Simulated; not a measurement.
For GaSb (model structure, started from the alpha GeTe type and relaxed to rock salt, not the zinc-blende ground state), PBE-D3(BJ) (PAW) gives:

| Quantity | Result |
|---|---|
| equilibrium volume per atom | 23.27 Å³/atom |
| formation enthalpy | 0.022 eV/atom |

Task: What does r²SCAN (plane waves, PAW) give for the same quantities?

Result: 
- equilibrium volume per atom: 23.63 Å³/atom (increases by 1.5 %)
- formation enthalpy: 0.062 eV/atom (rises by 0.040 eV/atom)

Changes are worked out from the printed values.

Unless a cell is named, each level is at its own relaxed cell (PBE-D3(BJ) 23.27, r²SCAN 23.63 Å³/atom).

Levels without +SOC leave out spin–orbit coupling, which shifts energies and cells of such heavy elements.

The program's density-functional and Hartree–Fock values are scalar-relativistic unless marked +SOC, with PAW data made under PBE.

A model structure was made by putting elements into a prototype or built by hand; it is no filed structure, need not be a known phase, and can be a saddle point held by its symmetry.
